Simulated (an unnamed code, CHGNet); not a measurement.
Lattice parameter c of SnO₂ (P4₂/mnm, No. 136, 6 atoms in the cell; start mp-550172) at several levels of theory

No measured value is used here.

```json
[
 {"level (code)": "CHGNet-r²SCAN", "value (Å)": "3.196"},
 {"level (code)": "LDA (unnamed code)", "value (Å)": "3.190"},
 {"level (code)": "PBE (unnamed code)", "value (Å)": "3.238"},
 {"level (code)": "PBEsol (unnamed code)", "value (Å)": "3.212"}
]
```

The start is an orthorhombically distorted cell (Pnnm, CaCl₂ type), which relaxed to the tetragonal rutile structure at every level here. The unnamed code's density-functional and Hartree–Fock values are scalar-relativistic unless marked +SOC, with PAW data made under PBE.

Machine-learned potentials (CHGNet-r²SCAN) are trained on DFT data: a solid inside that data is no test of them.

A start named mp-… is a Materials Project structure, which need not be a measured phase.

The unnamed code is an electronic-structure program.
